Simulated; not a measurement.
## LiNbO3 under a change: pressure 1.5 GPa

Base system: ilmenite-type LiNbO₃ (space group R-3, No. 148; a = 5.1952 Å, c = 14.1789 Å (hexagonal axes)), not the common ferroelectric R3c phase.

The change: cell and atoms relaxed at a pressure of 1.5 GPa.

The values are results of Kohn–Sham DFT with the PBEsol functional, run with PAW and 420 eV plane waves, no SOC, not measurements. k-mesh 8×8×8 (Γ-centred); smearing 0.05 eV (Fermi–Dirac).

The volume per atom falls by 0.195 Å³ (11.05 Å³ → 10.85 Å³) and the density grows by 0.08 g/cm³ to 4.52 g/cm³. The lattice parameter a shrinks by 0.0196 Å, from 5.195 Å to 5.176 Å and the c/a ratio shrinks by 0.0175, from 2.729 to 2.712. The shortest interatomic distance is nearly the same (1.886 Å against 1.884 Å) and the enthalpy H = E + PV relative to the base's energy comes out as +0.10 eV/atom. The band gap hardly moves (3.98 eV against 3.97 eV) and the gap character is still direct at k = (1/4, 1/4, -1/4) in the run's primitive reciprocal basis. The mean gap deformation potential ΔEg/Δln V comes out as +0.5 eV and the width of the top valence band remains 0.32 eV.

Final structure:

```
CELL_PARAMETERS angstrom
      2.58782     1.49408     4.67827
     -2.58782     1.49408     4.67827
      0.00000    -2.98815     4.67827
ATOMIC_POSITIONS crystal
  Li 0.35696 0.35696 0.35696
  Li 0.64304 0.64304 0.64304
  Nb 0.14409 0.14409 0.14409
  Nb 0.85591 0.85591 0.85591
  O  0.21834 0.56089 0.95619
  O  0.78166 0.43911 0.04381
  O  0.56089 0.95619 0.21834
  O  0.43911 0.04381 0.78166
  O  0.95619 0.21834 0.56089
  O  0.04381 0.78166 0.43911
```

Load acts through the strain it causes; cell and atoms are relaxed under it. Stability against distortions was not tested.
